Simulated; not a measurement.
Formation energies of neutral defects against the elements (graphite for carbon, diatomic gases, S8), in rutile SnO2 (eV), each at one geometry relaxed with PBE and evaluated with PBE, r2SCAN. Details: 72-site cell; 2×2×2 shifted k-points; no correction for band filling, so the neutral shallow donor H on the O site, whose extra electron sits above the conduction-band edge on this shifted mesh, comes out too high; no spin–orbit coupling; no Hubbard U; not converged in cell size; PBE's gap is too narrow, so levels and Fermi-level ranges are squeezed; flagged in the runs: for some of the defects a doubtful potential alignment, a host whose relaxation on this sampling wasn't shown to rest, a strain field that reaches the edge of the cell.

```csv
defect,PBE,r2SCAN
S on the O site,3.90,3.77
Co on the Sn site,3.44,4.13
C on the O site,7.43,7.60
Ti on the Sn site,-3.82,-3.63
Ga on the Sn site,1.63,2.29
N on the O site,4.51,4.45
Si on the Sn site,-1.51,-0.74
Pb on the Sn site,2.70,2.76
H on the O site,3.79,4.47
```

PBE less r2SCAN: over the 9 rows with both numbers (drawn at random from the settled rows of this host; unsettled states are left out), mean -0.34 eV, median -0.19 eV, mean size 0.38 eV, from -0.76 to 0.13 eV.
